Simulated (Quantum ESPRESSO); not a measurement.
Density of states of ZrO2 (Pbca, 24 atoms in the cell).

```
CELL_PARAMETERS angstrom
      5.21884     0.00000     0.00000
      0.00000     5.31038     0.00000
      0.00000     0.00000    10.21635
ATOMIC_POSITIONS crystal
  Zr 0.54094 0.84118 0.13815
  Zr 0.45906 0.15882 0.86185
  Zr 0.95906 0.15882 0.63815
  Zr 0.04094 0.84118 0.36185
  Zr 0.04094 0.65882 0.86185
  Zr 0.95906 0.34118 0.13815
  Zr 0.45906 0.34118 0.36185
  Zr 0.54094 0.65882 0.63815
  O  0.83463 0.66987 0.03380
  O  0.16537 0.33013 0.96620
  O  0.66537 0.33013 0.53380
  O  0.33463 0.66987 0.46620
  O  0.33463 0.83013 0.96620
  O  0.66537 0.16987 0.03380
  O  0.16537 0.16987 0.46620
  O  0.83463 0.83013 0.53380
  O  0.24891 0.08711 0.22457
  O  0.75109 0.91289 0.77543
  O  0.25109 0.91289 0.72457
  O  0.74891 0.08711 0.27543
  O  0.74891 0.41289 0.77543
  O  0.25109 0.58711 0.22457
  O  0.75109 0.58711 0.27543
  O  0.24891 0.41289 0.72457
```

Method of the run: PBEsol, GBRV 1.5 ultrasoft (PBESOL) pseudopotentials (plane waves; Quantum ESPRESSO).

SCF settings: ecutwfc = 40 Ry; ecutrho = 320 Ry; occupations = fixed; potentials = {Zr: zr_pbesol_v1.uspp.F.UPF, O: o_pbesol_v1.2.uspp.F.UPF}; K_POINTS = automatic 4 3 2 0 0 0; nbnd = 100; conv_thr = 1e-09 Ry; mixing_beta = 0.4. Keys of the DOS step: nscf.calculation = nscf; nscf.verbosity = high; nscf.occupations = tetrahedra_opt; nscf.nbnd = 114; nscf.startingwfc = random; nscf.diago_thr_init = 1e-06; nscf.diagonalization = cg; nscf.K_POINTS = automatic 5 4 3 0 0 0; dos.x.fildos = dos.dat; dos.x.Emin = -15 eV; dos.x.Emax = 30 eV; dos.x.DeltaE = 0.1 eV.

The starting cell comes from a database of computed structures (which also holds hypothetical and non-ambient phases and stackings), without a prior relaxation at this level.

Total DOS (both spins), as means of the tabulated values in each energy bin; the zero is the program's Fermi level, which here lies inside the gap, nearer to the conduction band, and is not the highest filled level; the curve is cut to this window:

(E (eV), states/eV/cell): (-7.80, 5.32); (-7.40, 21.2); (-7.00, 20.1); (-6.60, 15.9); (-6.20, 19.3); (-5.80, 11.1); (-5.40, 20.2); (-5.00, 15.6); (-4.60, 28.1); (-4.20, 25.9); (-3.80, 28.1); (-3.40, 22.3); (-3.00, 3.48); (-2.60, 0.00); (-2.20, 0.00); (-1.80, 0.00); (-1.40, 0.00); (-1.00, 0.00); (-0.60, 0.00); (-0.20, 0.00); (0.20, 0.00); (0.60, 0.05); (1.00, 12.1); (1.40, 22.5); (1.80, 10.0); (2.20, 13.6)

The gap on the k-mesh of the DOS step (5 4 3) is 3.57 eV.
